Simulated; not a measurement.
**Response to strain in Mo**

The parent structure is Mo in the bcc (W type) structure (space group Im-3m, No. 229; a = 3.1612 Å; relaxed with 0.1 eV smearing). Axes: x, y, z lie along the cube axes.

Strains are applied to the cell and any free atomic positions relax; under biaxial strain the out-of-plane vector relaxes too.

Levels (PAW, earlier PAW set): PBE (420 eV, scalar-relativistic without spin-orbit coupling); r2SCAN (500 eV, no spin-orbit coupling).

The base cell above is that of PBE; each level relaxes its own structures.

Notes on the quantities. pressure: mean of the normal stresses, compression positive.

```tsv
case	pressure, PBE	pressure, r2SCAN
biaxial strain −3.71 %, plane normal [001], relaxed out of plane	13.7 GPa	14.8 GPa
biaxial strain −2.89 %, plane normal [001], relaxed out of plane	10.5 GPa	11.4 GPa
biaxial strain −1.76 %, plane normal [111], relaxed out of plane	4.8 GPa	5.1 GPa
isotropic strain −5.29 %	59.1 GPa	(withheld)
isotropic strain +0.18 %	-1.4 GPa	(withheld)
uniaxial strain ε_xx = +1.06 %	-2.7 GPa	-2.8 GPa
uniaxial strain ε_yy = −2.73 %	7.7 GPa	(withheld)
uniaxial strain ε_zz = −0.75 %	2.0 GPa	2.1 GPa
uniaxial strain ε_zz = −0.19 %	0.5 GPa	(withheld)
uniaxial strain ε_zz = +5.83 %	-12.6 GPa	(withheld)
tensor shear ε_xz = +0.68 %	0.0 GPa	(withheld)
tensor shear ε_yz = −3.10 %	0.7 GPa	0.7 GPa
```

**Question.** Some entries are withheld; estimate them.

**Answer.** 
- isotropic strain −5.29 %, pressure, r2SCAN: 61.6 GPa
- isotropic strain +0.18 %, pressure, r2SCAN: -1.5 GPa
- uniaxial strain ε_yy = −2.73 %, pressure, r2SCAN: 8.1 GPa
- uniaxial strain ε_zz = −0.19 %, pressure, r2SCAN: 0.5 GPa
- uniaxial strain ε_zz = +5.83 %, pressure, r2SCAN: -13.3 GPa
- tensor shear ε_xz = +0.68 %, pressure, r2SCAN: 0.0 GPa

The two levels differ by at most about 2.5 GPa. They put the cases in the same order.

No phonon test of stability was made. The final runs are not spin-polarised.
